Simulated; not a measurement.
The parent structure is ZnO in the wurtzite structure (space group P6_3mc, No. 186).

```xyz
4
Lattice="3.2352 0.0000 0.0000 -1.6176 2.8018 0.0000 0.0000 0.0000 5.2113" Properties=species:S:1:pos:R:3 pbc="T T T"
Zn     1.6176     0.9339     0.0127
Zn     0.0000     1.8679     2.6183
O      1.6176     0.9339     3.2454
O      0.0000     1.8679     0.6398
```

The other end (x = 1) is ZnS in the wurtzite structure (space group P6_3mc, No. 186): 19.60 Å³/atom, gap 2.77 eV.

Calculations: unnamed code, r2SCAN, PAW, cutoff 500 eV, without spin-orbit coupling, earlier PAW set.

The change: S replaces 33.3 % of the O, ordered in a cell of 12 atoms (starting symmetry R3) and fully relaxed.

Tabulated Pauling electronegativity and covalent radius: O 3.44, 0.66 Å; S 2.58, 1.05 Å.

Starting cell:

```yaml
crystal:
  lattice:
    - [-5.18529, -2.99373, 0.00000]
    - [-5.18529, 2.99373, 0.00000]
    - [-3.45686, 0.00000, -5.56827]
  atoms:
    - { symbol: Zn, position: [0.66748, 0.00081, 0.99757] }
    - { symbol: Zn, position: [0.33414, 0.66748, 0.99757] }
    - { symbol: Zn, position: [0.00081, 0.33414, 0.99757] }
    - { symbol: Zn, position: [0.83414, 0.50081, 0.49757] }
    - { symbol: Zn, position: [0.50081, 0.16748, 0.49757] }
    - { symbol: Zn, position: [0.16748, 0.83414, 0.49757] }
    - { symbol: O, position: [0.87426, 0.20759, 0.37723] }
    - { symbol: O, position: [0.54092, 0.87426, 0.37723] }
    - { symbol: O, position: [0.20759, 0.54092, 0.37723] }
    - { symbol: S, position: [0.70759, 0.37426, 0.87723] }
    - { symbol: S, position: [0.37426, 0.04092, 0.87723] }
    - { symbol: O, position: [0.04092, 0.70759, 0.87723] }
```

Q: Predict the new mixing energy.

A: The mixing energy is +106 meV/atom.

Q: What happens to the mean first-shell distances?

A: The mean first-shell distances is O–Zn 2.022 Å (shortest bond in the end compound 1.970 Å), S–Zn 2.267 Å (shortest bond in the end compound 2.334 Å).

Each cell is one ordered arrangement of few atoms, which overstates ordering effects compared with a random alloy. No phonon test of stability was made.
